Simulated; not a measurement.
# Habitual settings against a tight run: Ba₂SrIrO₆ (Fm-3m, 10 atoms in the cell)

Self-consistent single point.

```xyz
10
Lattice="0.0000 4.3554 4.3554 4.3554 0.0000 4.3554 4.3554 4.3554 0.0000" Properties=species:S:1:pos:R:3 pbc="T T T"
Ba     6.5330     6.5330     6.5330
Ba     2.1777     2.1777     2.1777
Sr     0.0000     0.0000     0.0000
Ir     4.3554     4.3554     4.3554
O      2.3975     4.3554     4.3554
O      6.3133     4.3554     4.3554
O      4.3554     2.3975     4.3554
O      4.3554     6.3133     4.3554
O      4.3554     4.3554     2.3975
O      4.3554     4.3554     6.3133
```
Moments meant for the start (each program seeds them in its own way; μB, in the order of the atoms Ba Ba Sr Ir O O O O O O): 0.0 0.0 0.0 1.0 0.0 0.0 0.0 0.0 0.0 0.0.

Level of theory: LDA (PW92), default PAW files made with PBE (plane waves).

Base settings: basis.ecutwfc = 30.9 Ry; kpoints.mp_grid.grid = 5 5 5; hamiltonian.xc = lda; hamiltonian.pseudopotentials = {kind: paw} (the program's default PAW files); magnetization.spin_polarized = true; scf.occupations.method = fermi_dirac; scf.occupations.width = 0.0073 Ry.

Tight run (finer mesh or higher cutoff; not a proven limit): basis.ecutwfc: 30.9 Ry → 43.4 Ry; kpoints.mp_grid.grid: 5 5 5 → 7 7 7; scf.convergence.dr2_threshold: default (1e-07 eV) → 1e-09 eV. It gave Fermi level (on the code's own zero) 8.97 eV; pressure -11.51 GPa; largest force (vector length) 0.698 eV/Å; size of the cell's spin moment 1.63 μB.

Quick runs, as changes from the base:
- A: the base itself
- B: kpoints.mp_grid.grid: 5 5 5 → 4 4 4
- C: basis.ecutwfc: 30.9 Ry → 18.4 Ry; kpoints.mp_grid.grid: 5 5 5 → 6 6 6; scf.occupations.method: fermi_dirac → gaussian; scf.occupations.width: 0.0073 Ry → 0.02 Ry; scf.convergence.dr2_threshold: default (1e-07 eV) → 0.001 eV

Energies are extrapolated to zero smearing width, which holds to low order in the width alone.

The count of work is k-points × plane waves × bands × iterations; it is no time. 

Pressures in the table are the program's without its Pulay estimate, at a fixed set of plane waves; the tight run's value above holds the estimate.

The starting cell comes from a database of computed structures (which also holds hypothetical and non-ambient phases and stackings), without a prior relaxation at this level. Its lattice was rescaled by a random factor within 2.5 % of one. With one magnetic atom in the cell only a parallel order is possible. In the base run, with a pressure of about -12 GPa the cell is away from its equilibrium volume at this level.

```
run  energy less tight (meV/atom)  pressure less tight (GPa)  largest miss in a force vector (eV/Å)  count of work / tight
---  ----------------------------  -------------------------  -------------------------------------  ---------------------
A                             5.3                      -0.59                                  0.000                   0.25
B                             5.4                      -0.60                                  0.001                   0.20
C                          1340.8                     -59.91                                  0.406                   0.13
```

Among the runs at the tight run's level, the energy misses run from 5.3 to 1340.8 meV/atom.

Left out of this page: 3 runs of the series outside the window shown, repeating another row's setting, or not comparable.

Keys are those of the program.
